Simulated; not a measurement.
Defect calculation: As interstitial started as a split pair with As in zinc-blende BAs

Level of theory: PBE, PAW (plane waves to 420 eV). A 2×2×2 supercell of 64 sites was used; the energies come from a 2×2×2 shifted sampling of its zone. Site at the start: split with As along <110>. Energies of charged states are corrected for periodic images (point charge plus alignment at distant sites). Dielectric constants: PBE linear response of the host. Host gap at this level: 1.20 eV. Finite-size and sampling errors can reach tenths of an eV here. PBE underestimates the host's gap, which shifts levels and can delocalise carriers. Spin–orbit coupling is left out. Each state is the lowest found from its start.

The name describes the start; the neighbours show where the added atom ended.

```json
[
 {"charge": "+1*", "moment (μB)": "not spin-polarised", "largest move off a lattice site (Å)": "0.37", "neighbours of the added atom at the end (Å)": "B 1.94, B 2.06, As 2.19, As 2.63, As 2.80, B 2.84, B 2.92", "image correction with alignment (eV)": "–"},
 {"charge": "0*", "moment (μB)": "quenched", "largest move off a lattice site (Å)": "0.34", "neighbours of the added atom at the end (Å)": "B 1.96, B 2.06, As 2.20, As 2.62, As 2.74, B 2.78, B 2.90", "image correction with alignment (eV)": "–"},
 {"charge": "−1", "moment (μB)": "not spin-polarised", "largest move off a lattice site (Å)": "0.36", "neighbours of the added atom at the end (Å)": "B 1.97, B 2.02, As 2.20, As 2.62, As 2.69, B 2.86, B 2.89", "image correction with alignment (eV)": "-0.17"}
]
```

* At charges +1 and 0 a level is filled only in part. These runs don't settle whether the holes sit at the defect or in the valence band, so no charge-transition levels are given.

Starting moments that weren't kept: charge 0 began with 1 μB and ended with 0.0. This cell has an odd number of electrons, so the zero moment comes from fractional filling of both spins and doesn't show that the neutral defect has no unpaired electron.

No other site or start that was run ended lower by more than 0.1 eV.

Flagged in the runs: a strain field that reaches the edge of the cell.
